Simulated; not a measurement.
Worked example: zone-centre phonon calculation of CsHO (Cmc2_1, 6 atoms in the cell).

Level of theory: LDA (PW92), default PAW files made with PBE (plane waves).

```
CsHO
1.0
    2.15466    -5.67426     0.00000
    2.15466     5.67426     0.00000
    0.00000     0.00000     4.49076
Cs H O
2 2 2
Direct
  0.86163   0.13837   0.73669
  0.13837   0.86163   0.23669
  0.53301   0.46699   0.60760
  0.46699   0.53301   0.10760
  0.59166   0.40834   0.76542
  0.40834   0.59166   0.26542
```

Reference input (self-consistent single point, DFT, LDA (PW92), plane waves, default PAW files made with PBE): basis.ecutwfc = 420 eV; kpoints.mp_grid.grid = 6 6 6; hamiltonian.xc = lda; hamiltonian.pseudopotentials = {kind: paw} (the program's default PAW files); scf.occupations.method = fixed. This run's input differs from it in these lines:

Input:
```diff
@@ -16,3 +16,3 @@
 kpoints:
-  mp_grid: { grid: [6, 6, 6] }
+  mp_grid: { grid: [4, 4, 3] }
 hamiltonian:
@@ -22,6 +22,6 @@
   occupations: { method: fixed }
-output:
-  forces: true
-  eigenvalues: true
-  stress: true
+phonons:
+  method: dfpt
+  dielectric: true
+  rigid_motions: translations
```

Log, with long lists cut:

```
SCF iter   1: F=—  HF=-12154.632262 eV  |F-HF|=—  |Δ(HF+E_count)|=         —  Δρ=8.97e-3  dr2=8.81e-2  ethr=1.77e-3  ⟨swp⟩=4.4  Hψ=2586  notcnv=0  defer=102
all-band conjugate gradients solve this SCF's bands
preconditioner: auto → Resta (q_TF=auto, 2.221 Å⁻¹)
SCF iter   2: F=—  HF=-12154.612555 eV  |F-HF|=—  |Δ(HF+E_count)|=   1.97e-2  Δρ=4.31e-3  dr2=1.03e-2  ethr=2.75e-4  ⟨swp⟩=2.0  Hψ=987  notcnv=0  defer=104
   [... lines left out ...]
SCF iter   6: F=—  HF=-12154.609098 eV  |F-HF|=—  |Δ(HF+E_count)|=   2.32e-6  Δρ=2.49e-5  dr2=8.80e-7  ethr=7.64e-8  ⟨swp⟩=2.3  Hψ=872  notcnv=0  defer=45
SCF iter   7: F=—  HF=-12154.609099 eV  |F-HF|=—  |Δ(HF+E_count)|=   1.47e-7  Δρ=3.53e-6  dr2=1.88e-8  ethr=2.75e-9  ⟨swp⟩=2.7  Hψ=875  notcnv=0  defer=40
SCF iter   8: F=—  HF=-12154.609099 eV  |F-HF|=—  |Δ(HF+E_count)|=  5.86e-10  Δρ=6.97e-7  dr2=5.82e-10  ethr=5.86e-11  ⟨swp⟩=2.2  Hψ=926  notcnv=0  defer=40
SCF iter   9: F=-12154.609099 eV  HF=-12154.609099 eV  |F-HF|=1.09e-11  |Δ(HF+E_count)|=  3.11e-10  Δρ=1.06e-7  dr2=1.22e-11  ethr=1.00e-12  ⟨swp⟩=14.3  Hψ=4265  notcnv=0
SCF 1 converged in 9 iterations: F = -12154.609099 eV  dr2 = 1.22e-11
DFPT response loops at Γ: preconditioner auto → none (the input reference at scf.mixing.eps_inf says where Resta's filter doesn't serve); β = 0.50 …
── the response to a field inside a basis, on 4×4×4 k-points: an SCF that follows is theirs, and a resumed run solves both again ──
Crystal: 6 atoms, lattice volume = 109.809 Å³
Bands: 17, of which v1, the nominal top of the filled ones, is band 16 counted from 1 (15 counted from 0)
k-points: 12 of 64 (time reversal used)
Initial density: handed on by an earlier stage of this run
Initial wavefunctions: pseudopotential atomic-orbital guess (no wavefunctions were taken with the density)
Eigensolver: Dense (12 Hₖ)
   [... lines left out ...]
WARN: field response: ε∞ stands inside a basis, on 4×4×4 points …
Free energy (F): -12154.609099 eV
Fermi energy:    4.323398 eV
   [... lines left out ...]
        -95.25      1             0.0000
        -29.46      1             3.7656
         50.87      1             0.0000
   [... 12 lines left out ...]
  optical modes at Γ + LO–TO along q̂ = [0.0000, 0.0000, 1.0000]:
      ω (cm⁻¹)  modes    IR ((D/Å)²/amu)
        -95.25      1             0.0000
         50.87      1             0.0000
         56.78      1             0.1213
   [... 12 lines left out ...]
```

The first SCF converged in 9 iterations; with the second one, for the field response, the run took 13.

Summary of the result:
| Property | Value |
|---|---|
| Free energy E − TS (on the zero of these files) | -12154.6091 eV |
| Top of the valence band (on the code's own zero) | 4.32 eV |
| Gap on the k-point mesh | 3.64 eV |
| Zone-centre frequencies (cm⁻¹; negative means imaginary) | -95, -29, 0, 0, 0, 51, 57, 68, 82, 89, 110, 147, 554, 642, 677, 829, 3577, 3616 |
| ε∞, from a field response solved on 4×4×4 k-points (xx, yy, zz) | 3.04, 3.00, 3.00 |
| Born charges (mean of the diagonal, e) | Cs 1.33, Cs 1.33, H 0.37, H 0.37, O -1.70, O -1.70 |

The starting cell comes from a database of computed structures (which also holds hypothetical and non-ambient phases and stackings), without a prior relaxation at this level. Forces of up to about 0.76 eV/Å remain on the atoms (from the reference input), so the frequencies are not those of an equilibrium structure, and the two imaginary ones don't show that the relaxed crystal is unstable. Its lattice was rescaled by up to half a per cent. The frequencies listed for the zone centre hold no LO-TO term.

Cost on one core of a shared machine: roughly 2 min.
